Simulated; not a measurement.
# ZnS (R3m, No. 160, 36 atoms in the cell; start mp-1198139; a measured phase of this formula has another space group)

Level of theory: PBEsol (plane waves, PAW).

Settings: plane-wave cutoff 520 eV, 8×8×8 k mesh, Fermi–Dirac smearing 0.01 eV, scalar-relativistic PAW data made under PBE.

Cell (relaxed at this level):

Space group R3m, hexagonal axes (No. 160); a = 3.786 Å, b = 3.786 Å, c = 167.131 Å, α = 90.00°, β = 90.00°, γ = 120.00°

```csv
atom,site,symmetry,x,y,z
Zn,3a,3m,0.0000,0.0000,0.0000
Zn,3a,3m,0.0000,0.0000,0.9444
Zn,3a,3m,0.0000,0.0000,0.8889
Zn,3a,3m,0.0000,0.0000,0.8518
Zn,3a,3m,0.0000,0.0000,0.7963
Zn,3a,3m,0.0000,0.0000,0.7593
Zn,3a,3m,0.0000,0.0000,0.7222
Zn,3a,3m,0.0000,0.0000,0.6481
Zn,3a,3m,0.0000,0.0000,0.5926
Zn,3a,3m,0.0000,0.0000,0.5371
Zn,3a,3m,0.0000,0.0000,0.4815
Zn,3a,3m,0.0000,0.0000,0.4074
Zn,3a,3m,0.0000,0.0000,0.3518
Zn,3a,3m,0.0000,0.0000,0.2963
Zn,3a,3m,0.0000,0.0000,0.2408
Zn,3a,3m,0.0000,0.0000,0.1667
Zn,3a,3m,0.0000,0.0000,0.1111
Zn,3a,3m,0.0000,0.0000,0.0370
S,3a,3m,0.0000,0.0000,0.9861
S,3a,3m,0.0000,0.0000,0.9306
S,3a,3m,0.0000,0.0000,0.8750
S,3a,3m,0.0000,0.0000,0.8380
S,3a,3m,0.0000,0.0000,0.7825
S,3a,3m,0.0000,0.0000,0.7454
S,3a,3m,0.0000,0.0000,0.7083
S,3a,3m,0.0000,0.0000,0.6342
S,3a,3m,0.0000,0.0000,0.5787
S,3a,3m,0.0000,0.0000,0.5231
S,3a,3m,0.0000,0.0000,0.4676
S,3a,3m,0.0000,0.0000,0.3935
S,3a,3m,0.0000,0.0000,0.3379
S,3a,3m,0.0000,0.0000,0.2824
S,3a,3m,0.0000,0.0000,0.2269
S,3a,3m,0.0000,0.0000,0.1528
S,3a,3m,0.0000,0.0000,0.0972
S,3a,3m,0.0000,0.0000,0.0232
```
(The calculation used a cell of 36 atoms; values per cell refer to that cell.)

```
Property                        Value
--------  ---------------------------
band gap  2.10 eV (on the SCF k mesh)
```

Note: the relaxation could not lower the start's symmetry, so the cell can be a saddle point above a distorted one.

Static lattice: no zero-point or thermal effects.

A start named mp-… is a Materials Project structure, which need not be a measured phase.
